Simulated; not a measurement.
Output of an unnamed-code run (abridged):

```
WARN dft: RAYON_NUM_THREADS=1 ignored (pool sized by the plan → 1); use --threads N
basis.fft_grid_basis auto: the FFT boxes are laid along the combinations [[1, 0, 1], [0, 1, 1], [0, 0, 1]] of the cell's own vectors, 3.783, 3.783 and 7.613 Å …
Pseudopotentials: kind: paw
Pseudopotential: Cs, paw, valence charge 9
Pseudopotential: Fe, paw, valence charge 16
Pseudopotential: P, paw, valence charge 5
Crystal: 5 atoms, lattice volume = 101.981 Å³
Basis set: ecut = 420 eV, 1971 PW (Γ), FFT grids on a1+a3, a2+a3, a3, exchange–correlation on 54×54×108 points (8 copies of the dense FFT grid, shifted against one another)
Bands: 36, of which v1, the nominal top of the filled ones, is band 26 counted from 1 (25 counted from 0)
Symmetry: 16 space group operations
Space group: I4/mmm (ITA 139), of the structure as read, at distance tolerance 4.7e-5 Å
Magnetic group: BNS 139.531 (UNI 1191), of the structure as read, at distance tolerance 4.7e-5 Å
k-points: 56 of 512
PAW frozen core: Cs, regenerated for the run's functional, and the local potential with it
PAW frozen core: Fe, regenerated for the run's functional, and the local potential with it
PAW frozen core: P, regenerated for the run's functional, and the local potential with it
Initial density: superposition of atomic densities (chi_scale 0.1, normalization cell, long waves kept (reshape's long-wave potential 0.08 eV rms))
Starting moments: Σ|m| = 8 μB on 2 of 5 sites
Initial wavefunctions: pseudopotential atomic-orbital guess
Eigensolver: davidson
Functional: x = pbesol(κ = 0.804, μ = 0.12345679012345678), c = pbesol(β = 0.046)
SCF iter   1: F=—  HF=-15969.509792 eV  |F-HF|=—  |Δ(HF+E_count)|=         —  Δρ=1.89e-1 (↑1.89e-1 ↓9.81e-2)  dr2=1.04e1  dr2_m=1.89e1  M=1.867 μB ∫|m|=2.647 μB  β_m=0.30  ethr=3.10e-3  ⟨swp⟩=8.6  Hψ=20047  notcnv=0
Mixer restart at iter 1: flushing history
all-band conjugate gradients solve this SCF's bands
preconditioner: auto → Kerker (q_TF=auto, 2.431 Å⁻¹)
spin=Collinear: Kerker preconditioning applied to the charge; magnetization (m = ρ↑ − ρ↓) channel mixes plain (no charge-response kernel on spin).
SCF iter   2: F=—  HF=-15964.716197 eV  |F-HF|=—  |Δ(HF+E_count)|=    4.79e0  Δρ=1.09e-1 (↑1.09e-1 ↓1.08e-1)  dr2=5.98e-1  dr2_m=1.09e1  M=1.643 μB ∫|m|=2.230 μB  β_m=0.57  ethr=3.10e-3  ⟨swp⟩=2.9  Hψ=8666  notcnv=0  defer=463
   [... lines left out ...]
SCF iter  16: F=—  HF=-15966.563083 eV  |F-HF|=—  |Δ(HF+E_count)|=   2.32e-8  S|Δr|=    0.00e0  Δρ=1.98e-6 (↑1.67e-6 ↓1.98e-6)  dr2=2.90e-9  dr2_m=2.66e-9  M=-0.000 μB ∫|m|=0.000 μB  β_m=0.95  ethr=1.96e-10  ⟨swp⟩=10.9  Hψ=21077  notcnv=0
SCF iter  17: F=—  HF=-15966.563083 eV  |F-HF|=—  |Δ(HF+E_count)|=   4.95e-9  S|Δr|=    0.00e0  Δρ=3.68e-6 (↑1.29e-6 ↓3.68e-6)  dr2=2.72e-8  dr2_m=1.49e-9  M=-0.000 μB ∫|m|=0.000 μB  β_m=0.95  ethr=5.69e-12  ⟨swp⟩=3.1  Hψ=10135  notcnv=0
SCF iter  18: F=—  HF=-15966.563083 eV  |F-HF|=—  |Δ(HF+E_count)|=  7.17e-10  S|Δr|=    0.00e0  Δρ=1.25e-6 (↑1.25e-6 ↓4.70e-7)  dr2=2.85e-9  dr2_m=1.89e-10  M=-0.000 μB ∫|m|=0.000 μB  β_m=0.97  ethr=5.69e-12  ⟨swp⟩=3.2  Hψ=9164  notcnv=0
SCF iter  19: F=-15966.563083 eV  HF=-15966.563083 eV  |F-HF|=3.26e-10  |Δ(HF+E_count)|=  7.46e-11  S|Δr|=    0.00e0  Δρ=4.36e-7 (↑1.57e-7 ↓4.36e-7)  dr2=5.24e-10  dr2_m=4.40e-11  M=-0.000 μB ∫|m|=0.000 μB  ethr=5.60e-12  ⟨swp⟩=2.2  Hψ=7380  notcnv=0
SCF 1 converged in 19 iterations: F = -15966.563083 eV  dr2 = 5.24e-10
WARN: the starting moments were not kept: the SCF closed with an absolute magnetisation of 3.8e-5 μB, where they sum to 8 μB in size (2 sites) …
Stability not checked (fill_not_monotonic)
SCF converged after 19 iterations
Magnetization: -0.0000 μB (25.5000 up, 25.5000 down)
Absolute magnetization: 0.0000 μB (∫|ρ↑−ρ↓|, with the PAW one-centre terms)
Spin contamination: 0.0000 ħ² per cell (⟨S²⟩ above its minimum at these occupations)
Per-site moments (μB) at R_I (Å): [(-1.6361825420427946e-7, 1.5080291557641377), (-1.4654006138063283e-5, 0.8966778145469456), (-1.465400613775273e-5, 0.8966778145469456), (7.440317075938202e-7, 0.8966778145469458), (7.440317075038956e-7, 0.8966778145469456)]
Free energy (F): -15966.563083 eV
Harris-Foulkes:  -15966.563083 eV  (|F-HF|=3.26e-10)
Internal energy: -15966.564058 eV  (E = F + TS)
E sigma→0 (E₀):  -15966.563408 eV
Entropy (-TS):   0.000976 eV (0.195 meV/atom)
Fermi energy:    9.727670 eV
--- Per-component energies (eV) ---
  E_band       = -673.603693
  E_kinetic    = 958.936853
  E_local      = -9363.952404  (includes V_loc(G=0)·N_el)
  E_nonlocal   = 669.531778
  E_hartree    = 4142.938001
  E_xc         = -546.883841
  E_vxc        = -549.379146  (∫ρ·V_xc dr)
  E_paw        = -8765.732619  (= ΣΔE_a)
  E_vpaw       = -674.617082  (= ΣTr[D̂ρ^β])
   [... lines left out ...]
--- Stress (GPa, compression-positive) ---
       -1.961232       0.000000      -0.000000
        0.000000      -1.961232      -0.000000
        0.000000       0.000000      -2.029058
  P = ⅓ Tr σ = -1.9838 GPa (-19.838 kbar)
  The stress holds the Pulay correction. Without it, at fixed plane waves, as pw.x and ABINIT print it: P = -2.0204 GPa
--- Band table (eV; the first three rows and the last of 112) ---
  k-point 0 ↑: bands = ["-76.5038", "-76.4814", "-42.9038", "-42.8814", "-42.7986", "-42.7759", "-42.5561", "-42.5313", "-12.5549", "-2.1364", "-0.7310", "0.9482", "1.0280", "1.0557", "5.5284", "5.8435", "6.0509", "6.3401", "6.4458", "6.9650", [...]
  k-point 1 ↑: bands = ["-76.4991", "-76.4860", "-42.9102", "-42.8487", "-42.8333", "-42.7714", "-42.5508", "-42.5363", "-12.4309", "-1.5384", "-0.4697", "0.5558", "0.5714", "0.8747", "5.0056", "5.3634", "6.2639", "6.5608", "6.5854", "6.8904", [...]
  k-point 2 ↑: bands = ["-76.4944", "-76.4906", "-42.9165", "-42.8986", "-42.7850", "-42.7668", "-42.5455", "-42.5413", "-12.3062", "-0.7995", "-0.2895", "0.1212", "0.2396", "0.9407", "4.4453", "4.4754", "6.6993", "6.7683", "6.9566", "7.1098", [...]
  k-point 55 ↓: bands = ["-76.5048", "-76.4805", "-42.8970", "-42.8965", "-42.7829", "-42.7825", "-42.5572", "-42.5303", "-12.5798", "-2.3847", "-0.4637", "0.7810", "1.0584", "1.3165", "5.2725", "5.6999", "6.1736", "6.3379", "6.7806", "6.9466", [...]
```

The structure:

```
CELL_PARAMETERS angstrom
     -1.89131     1.89131     7.12744
      1.89131    -1.89131     7.12744
      1.89131     1.89131    -7.12744
ATOMIC_POSITIONS crystal
  Cs 0.00000 0.00000 0.00000
  Fe 0.75000 0.25000 0.50000
  Fe 0.25000 0.75000 0.50000
  P  0.32517 0.32517 0.00000
  P  0.67483 0.67483 0.00000
```
Moments meant for the start (each program seeds them in its own way; μB, in the order of the atoms Cs Fe Fe P P): 0.0 4.0 4.0 0.0 0.0.

What input produced this log?

Other spellings and defaults could give the same log, and not every line can be read from it. The input that was run (DFT, PBEsol, plane waves, PAW files made with PBE):

Unnamed-code input:
```yaml
crystal:
  lattice:
    - [-1.891310, 1.891310, 7.127445]
    - [1.891310, -1.891310, 7.127445]
    - [1.891310, 1.891310, -7.127445]
  atoms:
    - { symbol: Cs, position: [0.000000, 0.000000, 0.000000] }
    - { symbol: Fe, position: [0.750000, 0.250000, 0.500000], spin: 4.0 }
    - { symbol: Fe, position: [0.250000, 0.750000, 0.500000], spin: 4.0 }
    - { symbol: P, position: [0.325170, 0.325170, 0.000000] }
    - { symbol: P, position: [0.674830, 0.674830, 0.000000] }
basis:
  ecutwfc: 420.0
kpoints:
  mp_grid:
    grid: [8, 8, 8]
    shift: [0.5, 0.5, 0.5]
hamiltonian:
  xc: pbesol
  pseudopotentials:
    paw: { folder: ./paw }
    kind: paw
magnetization:
  spin_polarized: true
scf:
  occupations:
    method: cold
    width: 0.1
output:
  forces: true
  eigenvalues: true
  stress: true
```

The starting cell comes from a database of computed structures (which also holds hypothetical and non-ambient phases and stackings), without a prior relaxation at this level. The starting moments vanished: the run ended non-magnetic, which need not be the lowest state. The program warned that a starting moment was not kept. The unnamed code's pressure includes its estimate of the finite-basis (Pulay) stress.

The unnamed code is an electronic-structure program.
